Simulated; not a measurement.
The starting structures come from a database of crystals and need not be the phases stable at ambient conditions.

 Where the default PAW files enter, the runs use the earlier of the program's two default sets.

By LDA and PBEsol, the system below comes out a metal.

Data:

```
CELL_PARAMETERS angstrom
      2.99075     0.00000     0.00000
     -1.49538     2.59007     0.00000
      0.00000     0.00000    11.46140
ATOMIC_POSITIONS crystal
  Nb 0.66667 0.33333 0.87715
  Nb 0.33333 0.66667 0.12285
  Nb 0.33333 0.66667 0.37715
  Nb 0.66667 0.33333 0.62285
  N  0.00000 0.00000 0.00000
  N  0.00000 0.00000 0.50000
  N  0.66667 0.33333 0.25000
  N  0.33333 0.66667 0.75000
```

Space group of this cell: P6_3/mmc. The cell is taken as given; by PBEsol its mean pressure is -14.0 GPa.

The current runs along the normal of the first two printed vectors, the (001) plane. G/A is the ballistic (Sharvin) conductance of the perfect crystal per area, without scattering. All runs by the program, plane waves and PAW, without spin-orbit coupling; the base is PBEsol.

```tsv
run	mean pressure (GPa)	G/A, both spins (10¹⁵ S/m²)
base	-14.0	0.53
all lengths scaled by 0.98	4.7	…
all lengths scaled by 1.02	-27.9	…
lda in place of pbesol	-19.3	0.53
lengths across the current scaled by 0.98, ions clamped	-2.7	0.53
```

Q: Fill in the missing entries.

A: 
- all lengths scaled by 0.98, G/A, both spins (10¹⁵ S/m²): 0.58
- all lengths scaled by 1.02, G/A, both spins (10¹⁵ S/m²): 0.52
